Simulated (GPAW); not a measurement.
GPAW run on CuNiO₂ (P1, 4 atoms in the cell): self-consistent single point.

Computed with LDA (Perdew-Wang 92), GPAW PAW datasets LDA (gpaw-data 1.0.1) (plane waves; GPAW).

The change in words: atoms moved at random. Reference geometry:
```
CELL_PARAMETERS angstrom
      2.70601    -1.41131     0.00000
      2.70601     1.41131     0.00000
     -2.68483     0.00000     4.92926
ATOMIC_POSITIONS crystal
  Cu 0.00000 0.00000 0.00000
  Ni 0.00000 0.00000 0.50000
  O  0.57092 0.57092 0.26870
  O  0.42908 0.42908 0.73130
```
Moments meant for the start (each program seeds them in its own way; μB, in the order of the atoms Cu Ni O O): 1.0 2.0 0.0 0.0.

Reference input (self-consistent single point, DFT LDA (Perdew-Wang 92), plane waves, GPAW PAW datasets LDA (gpaw-data 1.0.1)): spinpol = true; mode = pw; ecut = 900 eV; xc = LDA; kpts = 8 8 4; mesh shift (steps) = 0 0 0; occupations.name = fermi-dirac; occupations.width = 0.136 eV; nbands = -10; symmetry.symmorphic = false; symmetry.tolerance = 0.0005; maxiter = 150. This run's input differs from it in these lines:

```diff
@@ -8,6 +8,6 @@
                     [-2.684828, 0.000000, 4.929255]],
-              scaled_positions=[[0.000000, 0.000000, 0.000000],
-                                [0.000000, 0.000000, 0.500000],
-                                [0.570920, 0.570920, 0.268700],
-                                [0.429080, 0.429080, 0.731300]],
+              scaled_positions=[[0.032559, -0.000876, 0.000386],
+                                [-0.027407, 0.025888, 0.499387],
+                                [0.562689, 0.568992, 0.263209],
+                                [0.432160, 0.405996, 0.737018]],
               pbc=True)
```

Output (repeated stretches shortened):

```
     iter     time        total  log10-change:  magmom
                         energy   eigst   dens
iter:   1 --:--:--   -35.148245                   +2.9894
iter:   2 --:--:--   -28.098401   -0.74  -1.18    +1.1862
iter:   3 --:--:--   -27.572903   -1.96  -1.31    +0.9253
iter:   4 --:--:--   -27.233184   -1.86  -1.43    +0.8632
iter:   5 --:--:--   -27.263782   -2.13  -1.58    +0.9172
iter:   6 --:--:--   -27.228513   -1.84  -1.77    +0.9035
iter:   7 --:--:--   -27.211306   -3.64  -2.07    +0.8941
iter:   8 --:--:--   -27.105093   -2.51  -2.06    +0.9385
iter:   9 --:--:--   -27.080315   -2.98  -2.24    +0.9917
iter:  10 --:--:--   -27.080330   -4.66  -3.07    +1.0012
iter:  11 --:--:--   -27.080275c  -5.20  -3.11    +1.0177
iter:  12 --:--:--   -27.080270c  -5.60  -3.28    +1.0200
iter:  13 --:--:--   -27.080210c  -6.16  -3.51    +1.0199
iter:  14 --:--:--   -27.080197c  -5.77  -3.60    +1.0202
iter:  15 --:--:--   -27.080201c  -6.80  -3.77    +1.0204
iter:  16 --:--:--   -27.080234c  -6.75  -3.94    +1.0204
iter:  17 --:--:--   -27.080238c  -7.51c -4.06c   +1.0202
Converged after 17 iterations.

Dipole moment: (-0.948190, -0.216274, -0.050784) |e|*Ang

Total magnetic moment: (0.000000, 0.000000, 1.020182)
Local magnetic moments:
   0 Cu ( 0.000000,  0.000000, -0.167188)
   1 Ni ( 0.000000,  0.000000,  1.037321)
   2 O  ( 0.000000,  0.000000,  0.053511)
   3 O  ( 0.000000,  0.000000,  0.051206)

Energy contributions relative to reference atoms: (reference = -90307.509054)

Kinetic:        +20.222067
Potential:      -20.013234
External:        +0.000000
XC:             -27.728759
Entropy (-ST):   -0.123816
Local:           +0.501595
SIC:             +0.000000
--------------------------
Free energy:    -27.142146
Extrapolated:   -27.080238

Spin contamination: 0.205208 electrons
Showing only first 2 kpts
                      Up                     Down
   [... lines left out ...]
Fermi level: 7.09574
No gap
   [... lines left out ...]
Energy (eV): -27.080238

Forces in eV/Ang:
  0 Cu   -0.29454    0.42399    0.20382
  1 Ni   -0.19403   -0.43211    0.02381
  2 O     0.46575   -0.04784    0.92019
  3 O     0.02889    0.06090   -1.14694

Stress tensor:
     0.066862    -0.007136     0.011987
    -0.007136     0.029864     0.004401
     0.011987     0.004401     0.036304
Stress (GPa, Voigt): [10.7125  4.7847  5.8165  0.7051  1.9206 -1.1434]
```

The run converged in 17 iterations. GPAW prints stress with tension positive. Against the reference run the free energy rises by 21.7 meV/atom, the largest force goes from 0.804 to 1.149 eV/Å and the size of the net moment hardly changes (0.25 to 0.26 μB/atom).

At such cutoffs GPAW's stress carries a finite-basis (Pulay) error, which enters relaxed cells too; its log prints stress with tension positive.

The starting cell comes from a database of computed structures (which also holds hypothetical and non-ambient phases and stackings), without a prior relaxation at this level. Its lattice was rescaled by a random factor within 2.5 % of one. For this run, on top of that: atoms moved at random. Cu and Ni start with parallel moments, but Cu ends with a small moment opposite to Ni's. With one Ni atom in the cell, the Ni moments of all cells are parallel; antiparallel orders between them were not tried. Forces in this geometry exceed 1 eV/Å.

Cost on one core of a shared machine: roughly 5 min.
